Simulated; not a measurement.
Consider PbI2 in the CdI2 type structure (space group P-3m1, No. 164; a = 4.560 Å, c = 7.054 Å). Axes: x lies along a and z along c of the hexagonal cell.

The values are results of r2SCAN+rVV10 (plane waves to 500 eV, PAW, scalar-relativistic without spin-orbit coupling), not measurements.

The change: the cell is scaled by 1.0111 in all directions, atoms relaxed at fixed cell.

Predict the stress tensor and what it implies for the stiffness.

Stress of the strained cell less that of the base (GPa, compression positive):
```
  -0.47    0.00    0.00
   0.00   -0.47    0.00
   0.00    0.00   -0.35
```

Then B = −ΔP/(ΔV/V₀) with ΔV/V₀ = 0.0337 gives secant stiffness values (nonlinear terms included at this strain): B (at held cell shape, above the free-shape value) ≈ 13 GPa.

Whether these cells are dynamically stable was not tested.

The program is a code for electronic structure.
